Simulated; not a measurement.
```yaml
crystal:
  lattice:
    - [2.49060, 0.00000, 0.00000]
    - [-1.24530, 2.15692, 0.00000]
    - [0.00000, 0.00000, 20.30289]
  atoms:
    - { symbol: Co, position: [0.00000, 0.00000, 0.99974], spin: 1.7 }
    - { symbol: Co, position: [0.33333, 0.66667, 0.09941], spin: 1.7 }
    - { symbol: Co, position: [0.66667, 0.33333, 0.19964], spin: 1.7 }
    - { symbol: Co, position: [0.00000, 0.00000, 0.29984], spin: 1.7 }
    - { symbol: Co, position: [0.33333, 0.66667, 0.40000], spin: 1.7 }
    - { symbol: Co, position: [0.66667, 0.33333, 0.50016], spin: 1.7 }
    - { symbol: Co, position: [0.00000, 0.00000, 0.60036], spin: 1.7 }
    - { symbol: Co, position: [0.33333, 0.66667, 0.70059], spin: 1.7 }
    - { symbol: Co, position: [0.66667, 0.33333, 0.80026], spin: 1.7 }
    - { symbol: Co, position: [0.33333, 0.66667, 0.90000], spin: 1.7 }
```

Level of theory: PBE (plane waves to 420 eV, PAW). Scalar-relativistic, without spin–orbit coupling. Its k-point mesh 27×27×5, Fermi–Dirac width 0.1 eV.

Task: This stack holds a planar fault. Which, and at what energy?

Result: 1 × extrinsic fault in 3C of Co (in a parent form that need not be the stable one; started ferromagnetic), layers hccccccchc; about -110 mJ/m² each.
